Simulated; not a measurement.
TlPt, hypothetical CoSn-type cell with Tl and Pt on swapped sites (space group P6/mmm, No. 191)

```cif
data_Pt3Tl3
_chemical_formula_sum 'Tl3 Pt3'
_space_group_name_H-M_alt 'P 1'
_space_group_IT_number 1
_cell_length_a 6.63844
_cell_length_b 6.63844
_cell_length_c 3.94099
_cell_angle_alpha 90.000
_cell_angle_beta 90.000
_cell_angle_gamma 120.000
loop_
_space_group_symop_operation_xyz
  'x, y, z'
loop_
_atom_site_label
_atom_site_type_symbol
_atom_site_fract_x
_atom_site_fract_y
_atom_site_fract_z
_atom_site_occupancy
Tl1 Tl 0.50000 0.00000 0.00000 1
Tl2 Tl 0.50000 0.50000 0.00000 1
Tl3 Tl 0.00000 0.50000 0.00000 1
Pt1 Pt 0.00000 0.00000 0.00000 1
Pt2 Pt 0.33333 0.66667 0.50000 1
Pt3 Pt 0.66667 0.33333 0.50000 1
```

Method: PBE (plane waves to 420 eV, PAW, no SOC). Γ-centred 8×8×12 mesh, Fermi–Dirac width 0.05 eV.

| Item | Value |
|---|---|
| Volume per atom | 25.07 Å³ |
| Density | 13.23 g/cm³ |
| Band gap | zero |
| Total energy | -11983.048 eV/atom (σ→0; compares only within this code and set-up) |

Here Tl forms the kagome net, whereas in the known CoSn-type compound Pt does, so the volume and density aren't those of real TlPt. Relaxation from a = 5.605 Å, c = 4.639 Å changed the cell's shape strongly. No phonon test of stability was made. The final runs are not spin-polarised.

The program is a first-principles code.
